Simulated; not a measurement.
Tetragonal perovskite PbTiO3

All values below come from r²SCAN-D4 (plane waves, PAW).

Numerical settings: plane-wave cutoff 560 eV, 10×10×8 k mesh (along the axes of the cell as run), Fermi–Dirac smearing 0.01 eV, no spin polarisation, scalar-relativistic PAW data made under PBE.

Cell: relaxed at this level.

| Quantity | Value |
|---|---|
| volume per atom | 12.94 Å³/atom |
| lattice parameter a | 3.854 Å |
| c axis length | 4.355 Å |
| band gap | 2.11 eV |
| smallest direct gap on the k points sampled | 2.93 eV |
| direct gap at Γ | 3.62 eV |

Measured, for comparison: lattice constant a 3.88 Å, lattice parameter c 4.155 Å (0 K, extrapolated to 0 K; as tabulated in Zhang et al. (2017), arXiv:1702.04817). Computed (rounded) less measured: lattice constant a -0.7 %, lattice parameter c +4.8 %.

Spin–orbit coupling is not included; with these elements it can move the gap by several tenths of an eV or more.

The program is a code for electronic structure.
